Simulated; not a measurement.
Consider this model of amorphous Si₃₀C₁₈N₁₆. The frame is taken from the quench, at a set temperature of 300 K (mean kinetic temperature of the stretch 360 K), run with the CHGNet potential and a short-range wall. N atoms were pushed apart under 1.9 Å during the dynamics, to hinder bonds among them. The volume is set by the preparation, not predicted. It is a model cell: composition and starting density were chosen by hand, and all elements were melted together. Levels lie close to the Fermi energy in this frame, and no moments were tried. The stretch lasted under a few ps.

```yaml
crystal:
  lattice:
    - [9.41440, 0.00000, 0.00000]
    - [0.00000, 9.41440, 0.00000]
    - [0.00000, 0.00000, 9.41440]
  atoms:
    - { symbol: Si, position: [0.59932, 0.38881, 0.40421] }
    - { symbol: Si, position: [0.14229, 0.75380, 0.53169] }
    - { symbol: Si, position: [0.41748, 0.27939, 0.80429] }
    - { symbol: Si, position: [0.82620, 0.68508, 0.66972] }
    - { symbol: Si, position: [0.37035, 0.21047, 0.46659] }
    - { symbol: Si, position: [0.50614, 0.61028, 0.77047] }
    - { symbol: Si, position: [0.15244, 0.66702, 0.22581] }
    - { symbol: Si, position: [0.46551, 0.60821, 0.10719] }
    - { symbol: Si, position: [0.77161, 0.02047, 0.11953] }
    - { symbol: Si, position: [0.97932, 0.24808, 0.91176] }
    - { symbol: Si, position: [0.98708, 0.17096, 0.36795] }
    - { symbol: Si, position: [0.32669, 0.52362, 0.37034] }
    - { symbol: Si, position: [0.03951, 0.53685, 0.77119] }
    - { symbol: Si, position: [0.99638, 0.82375, 0.94217] }
    - { symbol: Si, position: [0.59966, 0.40393, 0.07994] }
    - { symbol: Si, position: [0.43918, 0.88473, 0.93085] }
    - { symbol: Si, position: [0.90336, 0.00153, 0.64348] }
    - { symbol: Si, position: [0.23292, 0.41025, 0.01710] }
    - { symbol: Si, position: [0.28185, 0.84007, 0.73851] }
    - { symbol: Si, position: [0.67857, 0.12851, 0.85651] }
    - { symbol: Si, position: [0.59219, 0.70426, 0.41391] }
    - { symbol: Si, position: [0.70073, 0.69993, 0.09142] }
    - { symbol: Si, position: [0.84424, 0.26409, 0.60315] }
    - { symbol: Si, position: [0.17377, 0.15202, 0.08412] }
    - { symbol: Si, position: [0.73693, 0.44530, 0.85361] }
    - { symbol: Si, position: [0.54888, 0.01709, 0.63984] }
    - { symbol: Si, position: [0.42383, 0.10080, 0.09868] }
    - { symbol: Si, position: [0.92972, 0.42614, 0.16047] }
    - { symbol: Si, position: [0.94867, 0.88058, 0.22912] }
    - { symbol: Si, position: [0.90131, 0.57599, 0.42782] }
    - { symbol: C, position: [0.46330, 0.18148, 0.27801] }
    - { symbol: C, position: [0.90348, 0.36054, 0.77457] }
    - { symbol: C, position: [0.00153, 0.61862, 0.58956] }
    - { symbol: C, position: [0.56790, 0.28525, 0.24497] }
    - { symbol: C, position: [0.81260, 0.38296, 0.43463] }
    - { symbol: C, position: [0.29287, 0.52884, 0.17116] }
    - { symbol: C, position: [0.86339, 0.08827, 0.94063] }
    - { symbol: C, position: [0.44261, 0.75430, 0.64994] }
    - { symbol: C, position: [0.94798, 0.99087, 0.85565] }
    - { symbol: C, position: [0.05999, 0.32218, 0.06664] }
    - { symbol: C, position: [0.76914, 0.50799, 0.05430] }
    - { symbol: C, position: [0.20549, 0.95310, 0.11954] }
    - { symbol: C, position: [0.59686, 0.30976, 0.88806] }
    - { symbol: C, position: [0.22474, 0.49785, 0.82816] }
    - { symbol: C, position: [0.34870, 0.47166, 0.76087] }
    - { symbol: C, position: [0.51287, 0.83801, 0.54896] }
    - { symbol: C, position: [0.11356, 0.82770, 0.11179] }
    - { symbol: C, position: [0.32895, 0.22877, 0.97861] }
    - { symbol: N, position: [0.56097, 0.98446, 0.83736] }
    - { symbol: N, position: [0.68681, 0.58010, 0.74604] }
    - { symbol: N, position: [0.24354, 0.69100, 0.38943] }
    - { symbol: N, position: [0.81768, 0.83684, 0.09083] }
    - { symbol: N, position: [0.35475, 0.93492, 0.09670] }
    - { symbol: N, position: [0.87443, 0.31769, 0.30880] }
    - { symbol: N, position: [0.43178, 0.16403, 0.63529] }
    - { symbol: N, position: [0.57451, 0.70920, 0.22317] }
    - { symbol: N, position: [0.94828, 0.68020, 0.83831] }
    - { symbol: N, position: [0.49785, 0.53787, 0.44331] }
    - { symbol: N, position: [0.98589, 0.15937, 0.54715] }
    - { symbol: N, position: [0.76433, 0.68811, 0.46070] }
    - { symbol: N, position: [0.73371, 0.10902, 0.65370] }
    - { symbol: N, position: [0.52554, 0.70563, 0.94988] }
    - { symbol: N, position: [0.98966, 0.58252, 0.25302] }
    - { symbol: N, position: [0.92201, 0.04953, 0.24115] }
```

The numbers are results of PBE, scalar-relativistic without spin-orbit coupling (plane waves to 420 eV, PAW), not measurements. Sampling: the zone centre alone; Fermi-Dirac width 0.02 eV; no spin polarisation. One k-point is coarse where levels lie close to the Fermi energy, as here: forces can move by some tenths of an eV/Å on a denser mesh.

Question: What static pressure (without the ions' kinetic part) does the frame have on this sampling and cutoff?

Answer: -2.51 GPa

Question: What forces act on the atoms?

Answer: 
| atom | Fx | Fy | Fz |
|---|---|---|---|
| Si1 | 0.66 | -0.43 | 1.80 |
| Si2 | -1.27 | 1.16 | 0.50 |
| Si3 | -0.01 | 0.84 | -1.05 |
| Si4 | 0.75 | 2.31 | -1.19 |
| Si5 | 0.32 | 2.14 | -1.39 |
| Si6 | -1.34 | 0.43 | -1.34 |
| Si7 | -0.36 | 0.26 | -0.10 |
| Si8 | -1.43 | -0.89 | 0.33 |
| Si9 | -0.97 | 2.58 | -1.91 |
| Si10 | -1.60 | -2.39 | -0.77 |
| Si11 | 0.34 | 0.63 | -2.84 |
| Si12 | 0.44 | -1.16 | 1.94 |
| Si13 | 0.46 | -0.74 | -1.75 |
| Si14 | -0.40 | -0.70 | -0.18 |
| Si15 | -0.55 | -2.35 | 0.10 |
| Si16 | -0.45 | -1.57 | -0.86 |
| Si17 | 0.60 | -1.92 | 1.30 |
| Si18 | 0.62 | 0.31 | -0.58 |
| Si19 | -0.59 | -0.72 | -0.59 |
| Si20 | 1.55 | -0.21 | 0.54 |
| Si21 | -0.52 | 0.09 | 0.21 |
| Si22 | 0.79 | -1.23 | -0.72 |
| Si23 | 0.04 | 1.75 | 0.02 |
| Si24 | -1.38 | -1.14 | 0.22 |
| Si25 | 1.93 | -1.08 | 0.77 |
| Si26 | -0.03 | -0.68 | 0.46 |
| Si27 | 2.73 | 2.60 | 2.23 |
| Si28 | -1.60 | 1.41 | 1.62 |
| Si29 | 2.96 | -5.38 | 2.32 |
| Si30 | 0.19 | -1.17 | -0.61 |
| C31 | 1.06 | 0.21 | -0.87 |
| C32 | -0.02 | 1.43 | -0.53 |
| C33 | 0.80 | -0.65 | -0.63 |
| C34 | -1.50 | 0.17 | -0.81 |
| C35 | -0.48 | 1.29 | 0.35 |
| C36 | -0.48 | 0.86 | -1.35 |
| C37 | -2.69 | 1.65 | 1.04 |
| C38 | -0.38 | 0.36 | 1.87 |
| C39 | 0.70 | 0.73 | -1.83 |
| C40 | 0.65 | -0.17 | 0.37 |
| C41 | 0.26 | -0.49 | -0.16 |
| C42 | -0.10 | 0.33 | -1.45 |
| C43 | 0.96 | -0.43 | 0.10 |
| C44 | -3.07 | 0.47 | 2.97 |
| C45 | 4.14 | -1.56 | -0.81 |
| C46 | 0.85 | 0.15 | -0.56 |
| C47 | -0.33 | 0.81 | 0.06 |
| C48 | -0.52 | 0.21 | 0.09 |
| N49 | 0.51 | 0.95 | -1.02 |
| N50 | 0.00 | 0.45 | -1.13 |
| N51 | -0.42 | -0.39 | 0.05 |
| N52 | 0.87 | 0.29 | -0.33 |
| N53 | 0.12 | -0.99 | -1.17 |
| N54 | 0.98 | -1.28 | 0.34 |
| N55 | 0.31 | -0.31 | 1.21 |
| N56 | -0.16 | 0.14 | -0.10 |
| N57 | -0.50 | 0.74 | 1.50 |
| N58 | 0.82 | 1.48 | -0.69 |
| N59 | -1.07 | -1.58 | 0.75 |
| N60 | 0.09 | 0.35 | 1.02 |
| N61 | -0.77 | 0.28 | 0.86 |
| N62 | -0.52 | 0.73 | 1.07 |
| N63 | -0.74 | -1.52 | 0.57 |
| N64 | -1.26 | 2.53 | 0.74 |
(forces in eV/Å)
